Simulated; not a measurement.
Consider CsPbI$_{3}$ in the cubic perovskite structure (space group Pm-3m, No. 221; a = 6.390 Å).

(Cell as relaxed with PBE.)

Levels (PAW): PBE (420 eV, no spin-orbit coupling); r2SCAN (500 eV, no spin-orbit coupling).

Each level relaxes its own structure.

| base | PBE | r2SCAN |
|---|---|---|
| volume per atom | 52.20 Å³ | 50.79 Å³ |
| lattice parameter a | 6.390 Å | 6.333 Å |
| band gap | 1.48 eV | 1.70 eV |

Perturbation: a hydrostatic pressure of 30 GPa.

| quantity | PBE | r2SCAN |
|---|---|---|
| volume per atom | 29.91 Å³ | 29.99 Å³ |
| band gap | zero | zero |

PBE's volume per atom lies 0.08 Å³ below r2SCAN's (0.3 %); the two agree on the band gap. Neither level is exact; r2SCAN is the comparison here, not a measurement.

The mesh was chosen for an insulator and is coarse for the gapless case. With I and Pb present, leaving out spin-orbit coupling can change the band edges. Load acts through the strain it causes; cell and atoms are relaxed under it. Stability against distortions was not tested. No other phases were tried under pressure. The final runs are not spin-polarised. Many cubic perovskites are stable only at high temperature; tilts and polar distortions were not tested. This is not the structure that CsPbI3 has at room temperature and ambient pressure. A zero or small gap of CsPbI3 under pressure 30 GPa can be the functional's error rather than a property of the material.
